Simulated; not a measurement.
The parent structure is PtSe$_{2}$ in the CdI2 type structure (space group P-3m1, No. 164; a = 3.739 Å, c = 4.635 Å; layered; relaxed with 0.1 eV smearing).

Computed with PBEsol-D3(BJ), spin-orbit coupling left out.

Base values:

```
Quantity    Value
--------  -------
Pressure  0.0 GPa
```

Modification: the cell is scaled by 1.0050 in all directions; the atoms relax in the strained cell.

Predict the new energy relative to the base.

The energy grows by 1.3 meV/atom.

What happens to the pressure?

The pressure (mean of the normal stresses, compression positive) goes from zero to -1.4 GPa.

No phonon test of stability was made. The final runs are not spin-polarised.
